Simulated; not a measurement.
A working input for a (001) slab of TiC (cut from a parent of space group no. 225; 8 atoms in the cell) (DFT, PBE, plane waves, PAW files):

Input:
```yaml
# TiC
crystal:
  lattice:
    - [3.08882500, 0.00000000, 0.00000000]
    - [-3.08882500, 3.08882500, 0.00000000]
    - [0.00000000, 0.00000000, 22.49720000]
  atoms:
    - { symbol: C, position: [0.00000000, 0.50000000, 0.45187000] }
    - { symbol: C, position: [0.00000000, 0.00000000, 0.35560000] }
    - { symbol: C, position: [0.00000000, 0.50000000, 0.64440000] }
    - { symbol: C, position: [0.00000000, 0.00000000, 0.54813500] }
    - { symbol: Ti, position: [0.00000000, 0.00000000, 0.45187000] }
    - { symbol: Ti, position: [0.00000000, 0.50000000, 0.35560000] }
    - { symbol: Ti, position: [0.00000000, 0.00000000, 0.64440000] }
    - { symbol: Ti, position: [0.00000000, 0.50000000, 0.54813500] }
basis:
  ecutwfc: 420.0
kpoints:
  mp_grid: { grid: [12, 12, 1] }
hamiltonian:
  xc: pbe
  pseudopotentials: { paw: { folder: ./paw }, kind: paw }
efield:
  axis: 3
  dipole_correction: true
scf:
  occupations: { method: gaussian, width: 0.272 }
output:
  forces: true
  eigenvalues: true
```

The run converged in 13 iterations: free energy E − TS (on the zero of these files) -11006.9245 eV; Fermi level (on the code's own zero) 3.06 eV; largest force (vector length) 1.494 eV/Å. Each of these slips is then made, one at a time:

(1)
```diff
+  convergence: { dr2_threshold: 1.0e+00 eV }
```

(2)
```diff
+  max_iter: 2
```

Q: How does each altered input end?

A: 
(1) A convergence threshold that is too loose. The run converged in 6 iterations without an error; against the sound input the free energy goes up by 14.0 meV/atom and the largest force goes from 1.494 to 1.383 eV/Å.

(2) An iteration limit that is too low. The run ended unconverged after 2 iterations.
```
did not converge after 2 iterations: dr2 = 2.37e3 (threshold 1.00e-7), under the density mixer `msr1`, which `scf.mixing.algorithm: auto` chose by the deck's other keys (type `scf.mixing.algorithm: msr1` to keep it); raise `scf.max_iter`, which need not help a stalled SCF, or adjust the mixing (`scf.mixing`) or, under a smearing, its width (`scf.oc [...]
```

The starting cell comes from a database of computed structures (which also holds hypothetical and non-ambient phases and stackings), without a prior relaxation at this level. The slab is cut from that crystal, and its faces are unrelaxed. Its lattice was rescaled in the plane by a random factor within 2.5 % of one. Spin polarisation is off. In the base run, forces exceed 1 eV/Å.

Left out of this page: 4 runs of the series outside the window shown, repeating another row's setting, or not comparable; 1 run of the series stopped by limits of time or memory.
